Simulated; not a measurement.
A computed series for KTaO3: response to strain

The parent structure is KTaO3 in the cubic perovskite structure (space group Pm-3m, No. 221).

```
CELL_PARAMETERS angstrom
      3.98530     0.00000     0.00000
      0.00000     3.98530     0.00000
      0.00000     0.00000     3.98530
ATOMIC_POSITIONS crystal
  K  0.00000 0.00000 0.00000
  Ta 0.50000 0.50000 0.50000
  O  0.50000 0.00000 0.50000
  O  0.00000 0.50000 0.50000
  O  0.50000 0.50000 0.00000
```

Cartesian axes are those of the cell as printed.

Strains are applied to the cell and any free atomic positions relax.

All numbers come from plane-wave PAW DFT at the PBEsol level (unnamed code 420 eV), without spin-orbit coupling.

Candidates:
(a) uniaxial strain ε_zz = −1.20 %
(b) uniaxial strain ε_zz = −1.80 %
(c) uniaxial strain ε_zz = −3.00 %

Notes on the quantities. energy relative to the base: free energy F.

Q: Order them by energy relative to the base, highest first.

A: (c) uniaxial strain ε_zz = −3.00 % (+18 meV/atom), (b) uniaxial strain ε_zz = −1.80 % (+6.2 meV/atom), (a) uniaxial strain ε_zz = −1.20 % (+2.7 meV/atom)

Stability against distortions was not tested.
